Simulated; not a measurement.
The starting structures come from a database of crystals and need not be the phases stable at ambient conditions.

The first run of each system starts from parallel moments on all its atoms from V to Ni; any other order comes from its own run or couplings.

Here is the system:

```
VI2
1.0
    4.04534     0.00000     0.00000
   -2.02267     3.50337     0.00000
    0.00000     0.00000     6.50020
V I
1 2
Cartesian
  0.00000   0.00000   0.00000
  2.02267   1.16779   4.93296
  0.00000   2.33558   1.56724
```

Space group of this cell: P-3m1, CdI2 type. The cell was relaxed by PBE-D3(BJ); by PBEsol its mean pressure is -0.7 GPa.

Signs of the converged moments (0: under 0.4 μB), in the order of the atoms: + 0 0.

The collinear ferromagnetic order is imposed and was not compared with others. The moments are laid along axes of the conventional cell, in Cartesian components: c = (0.00, 0.00, 1.00); a = (1.00, 0.00, 0.00); a+2b = (0.00, 1.00, 0.00). Mesh 12×12×6, Fermi-Dirac width 0.05 eV; energies are free energies at that width, and shape anisotropy is left out.

Q: How large is the magnetocrystalline anisotropy by PBEsol with self-consistent spin-orbit coupling?

A: Small: the directions lie within 0.05 meV a cell, under 0.1 meV a magnetic atom, a difference too small to be relied on.
